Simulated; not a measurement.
Starting geometry of a relaxation of a model of amorphous Si27N40B4, as a machine-learned potential (CHGNet) left it. It is a model cell: composition and starting density were chosen by hand, and all elements were melted together.

```
B4N40Si27
1.0
    9.21594     0.00000     0.00000
    0.00000     9.21594     0.00000
    0.00000     0.00000     9.21594
Si N B
27 40 4
Cartesian
  7.28913   5.51673   1.78576
  8.78110   8.56477   6.17068
  8.51101   3.61768   8.32570
  3.84674   3.88489   6.93792
  5.29072   3.18819   4.54903
  7.61553   1.10881   3.79971
  1.14406   0.94231   4.18033
  3.32191   5.33544   2.98720
  5.24758   7.97956   7.13522
  0.27966   0.42767   1.41426
  0.33141   6.96425   9.11962
  8.94534   5.92878   6.33493
  6.68257   7.41652   4.41354
  1.17588   3.11461   5.99950
  4.66342   5.76760   0.04204
  4.06868   6.11463   5.13273
  1.05659   5.03053   1.12952
  0.55668   4.31224   3.90856
  7.44562   8.71803   8.87542
  3.91322   1.49680   2.36871
  3.98244   3.47789   0.85843
  2.54014   6.54422   7.71184
  6.07362   1.96023   7.26265
  5.83335   8.51128   2.25480
  3.63596   1.24531   5.62722
  6.77348   2.08151   1.12453
  2.83304   8.44461   3.41280
  8.80621   5.85424   1.00864
  7.05043   2.55733   8.59916
  8.26221   0.33583   7.52365
  6.91029   2.68161   4.14830
  8.01145   5.19811   7.62171
  8.12258   7.14542   5.39423
  6.48583   9.05600   3.81158
  0.67670   3.60766   0.27053
  8.83333   8.30315   0.59548
  5.00446   0.57721   6.83740
  1.04088   2.65328   4.33317
  4.08604   7.20954   8.25773
  6.79681   7.50526   7.83158
  5.33870   7.16107   5.58137
  4.02411   5.13000   1.50334
  4.45061   4.69821   4.19680
  1.41286   0.06500   2.68958
  0.73863   7.21664   7.23889
  5.37110   3.24726   6.31338
  4.17679   4.19744   8.54820
  6.33710   5.79983   0.26142
  4.09298   8.96839   2.34752
  3.19094   5.47832   6.47766
  8.86851   0.48907   4.87346
  1.68819   4.83939   2.73187
  0.05041   2.58059   7.14259
  2.78511   2.58489   6.48233
  0.86210   1.22840   9.15558
  6.34597   0.15004   0.79520
  6.97579   3.74837   1.80966
  0.72729   4.77299   5.59255
  1.85410   6.18684   0.05536
  8.23130   4.80277   3.43993
  2.50903   0.10112   4.96614
  6.44615   6.85511   2.73797
  3.11730   6.82434   3.85102
  4.17806   1.94453   4.09328
  5.07052   2.29839   1.43080
  2.66897   2.41203   1.31370
  8.23399   1.40017   2.16515
  7.05654   6.11761   8.29646
  0.03037   1.34835   7.93712
  7.39258   3.67431   3.16676
  1.45898   2.41925   0.49055
```

Method: PBE, scalar-relativistic without spin-orbit coupling (plane waves to 420 eV, PAW). Sampling: the zone centre alone; Fermi-Dirac width 0.02 eV; no spin polarisation. The cell may change its shape at fixed volume.

Cut-offs for bonds: Si-Si 2.60 Å, Si-N 2.12 Å, Si-B 2.28 Å, N-N 1.70 Å, N-B 1.86 Å, B-B 1.97 Å. Two cations that share two anions don't count as bonded, nor two that share one unless they lie closer than Si-Si 2.38 Å, Si-B 2.09 Å, B-B 1.80 Å.

Task: What does the relaxation do?

Result: The energy falls by 47 meV/atom in 16 steps, and the largest force component goes from 0.85 to 0.018 eV/Å. The run converged. Stress components of up to 1.0 GPa stay. Mean coordination at one set of cut-offs (metal atoms count anions alone where O, N, F or Cl are present): Si 4.04 to 4.04, N 3.02 to 3.02, B 3.00 to 3.00. A later run seeded with moments lost them.

Task: Which 6 atoms move most, and how (Å, apart from the cell's own change and a common shift)?

Result: 
| atom | dx | dy | dz |
|---|---|---|---|
| Si26 | 0.08 | 0.34 | 0.08 |
| Si23 | 0.21 | -0.25 | 0.04 |
| N30 | -0.28 | 0.17 | -0.02 |
| N56 | -0.22 | -0.17 | -0.14 |
| N59 | -0.04 | -0.24 | -0.12 |
| N46 | 0.07 | -0.21 | 0.01 |
